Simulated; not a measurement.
Functionals compared on the (001) (indexed on the two-atom tetragonal cell) surface of TiAl in its 1x1 cell (cut with top plane Ti, bottom plane Ti), outermost plane spacing 2.03 Å in the ideal cut (one of several cuts of this face), with 1 Ti a cell over the bulk's ratio, in the program (plane waves, PAW). The structure was relaxed with PBE; the other rows are single points on it. Cutoff 420 eV (500 eV for r2SCAN).

Slab: 7 atoms, Al3Ti4, 12.2 Å thick at the start; k 13x13x1, smearing 0.1 eV, dipole-corrected; all atoms relaxed; held to the start's symmetry, so lower structures may exist; no spin, no spin-orbit, no U. These notes are the PBE run's.

| functional | work function of the top face (eV) | rough cost of the single point |
|---|---|---|
| PBE | 4.39 | – |
| LDA | (withheld) | about 10 core-seconds (a rough figure) |
| PBEsol | 4.46 | very roughly 10 core-seconds |
| RPBE | 4.26 | very roughly 11 core-seconds |
| r2SCAN | 4.45 | very roughly 28 core-seconds |

Question: Fill in the missing entries.

Answer: 
- LDA, work function of the top face (eV): 4.59

The program is an electronic-structure code.
